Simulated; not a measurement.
Worked example: self-consistent single point of a (100) slab of SiC (cut from a parent of space group no. 186; 16 atoms in the cell).

Method: LDA (PW92), PAW files made with PBE (plane waves).

```
CELL_PARAMETERS angstrom
      3.07351     0.00000     0.00000
      0.00000     5.04525     0.00000
      0.00000     0.00000    23.75970
ATOMIC_POSITIONS crystal
  Si 0.23426 0.50828 0.37042
  Si 0.24407 0.00955 0.29604
  Si 0.75223 0.49915 0.48299
  Si 0.75531 0.99380 0.40724
  Si 0.25673 0.49891 0.59158
  Si 0.25158 0.98518 0.51557
  Si 0.74370 0.50458 0.70597
  Si 0.76025 0.00819 0.62758
  C  0.23667 0.88870 0.36798
  C  0.24655 0.36683 0.29603
  C  0.74879 0.88109 0.48313
  C  0.77217 0.37243 0.40740
  C  0.24728 0.88233 0.59229
  C  0.24399 0.38087 0.51924
  C  0.75139 0.85410 0.70463
  C  0.75504 0.36601 0.63192
```

Reference input (self-consistent single point, DFT, LDA (PW92), plane waves, PAW files made with PBE): basis.ecutwfc = 420 eV; kpoints.mp_grid.grid = 7 5 1; hamiltonian.xc = lda; hamiltonian.pseudopotentials = {kind: paw} (the program's default PAW files); scf.occupations.method = cold; scf.occupations.width = 0.05 eV; efield.axis = 3; efield.dipole_correction = true. This run's input differs from it in these lines:

Input:
```diff
@@ -33,3 +33,3 @@
 scf:
-  occupations: { method: cold, width: 0.05 }
+  occupations: { method: cold, width: 0.3 }
 output:
```

Output, abridged:

```
SCF iter   1: F=—  HF=-6819.971649 eV  |F-HF|=—  |Δ(HF+E_count)|=         —  Δρ=1.01e-1  dr2=5.48e1  ethr=3.10e-3  p=0.000 e·Å  D=4.65e-9 V/Å  ΔV_dip=-0.00 eV  dr2_dipole=6.83e-3  V_vac-E_F(+/−)=7.92/7.92 eV  ⟨swp⟩=8.4  Hψ=5234  notcnv=0
all-band conjugate gradients solve this SCF's bands
efield: sawtooth ramp at fractional position 0.9510 (placed from the atoms, in the widest stretch of the axis that holds none …
   [... lines left out ...]
SCF iter  11: F=—  HF=-6804.949602 eV  |F-HF|=—  |Δ(HF+E_count)|=   3.15e-7  S|Δr|=    0.00e0  Δρ=4.92e-6  dr2=1.46e-7  ethr=1.45e-9  p=0.006 e·Å  D=2.82e-3 V/Å  ΔV_dip=-0.07 eV  dr2_dipole=7.24e-10  V_vac-E_F(+/−)=6.00/6.07 eV  ⟨swp⟩=2.0  Hψ=1200  [...]
SCF iter  12: F=-6804.949602 eV  HF=-6804.949602 eV  |F-HF|=4.22e-9  |Δ(HF+E_count)|=   3.75e-8  S|Δr|=    0.00e0  Δρ=2.06e-6  dr2=2.18e-8  ethr=1.56e-10  p=0.006 e·Å  D=2.82e-3 V/Å  ΔV_dip=-0.07 eV  dr2_dipole=1.73e-10  V_vac-E_F(+/−)=6.00/6.07 eV  [...]
SCF 1 converged in 12 iterations: F = -6804.949602 eV  dr2 = 2.18e-8
Stability not checked (fill_not_monotonic)
Free energy (F): -6804.949602 eV
Internal energy: -6804.948641 eV  (E = F + TS)
E sigma→0 (E₀):  -6804.949282 eV
Entropy (-TS):   -0.000960 eV (-0.060 meV/atom)
Fermi energy:    1.292035 eV
Dipole field:    D = 0.002836 V/Å  (p = 0.005774 e·Å, saw-weighted, corrected)
Work function:   Φ+ = 6.0026 eV   Φ− = 6.0700 eV
Levels:          The Fermi level and band energies are counted from a zero that moves with the ramp; work functions are not
--- Forces (eV/Å), atoms counted from 1 ---
   [... lines left out ...]
  atom  10  C     -0.00099328     0.40770922     0.90046238
  atom  11  C      0.23278865    -1.40317639    -1.90155409
  atom  12  C     -1.92456354     0.42973127     0.92004534
  atom  13  C      0.79371601    -0.99038187    -0.85631187
  atom  14  C      0.60212896    -1.12784395    -0.64612409
  atom  15  C      0.03198441     1.29706743    -1.41736017
  atom  16  C      0.02319433     1.36872384    -1.12825594
```

The run converged in 12 iterations. Against the reference run the free energy drops by 1.6 meV/atom and the largest force hardly changes (3.209 to 3.206 eV/Å).

The starting cell comes from a database of computed structures (which also holds hypothetical and non-ambient phases and stackings), without a prior relaxation at this level. The slab is cut from that crystal, and its faces are unrelaxed. Its atoms were displaced at random. Spin polarisation is off, though cut faces can carry moments; the slab shows no gap. Forces in this geometry exceed 1 eV/Å.
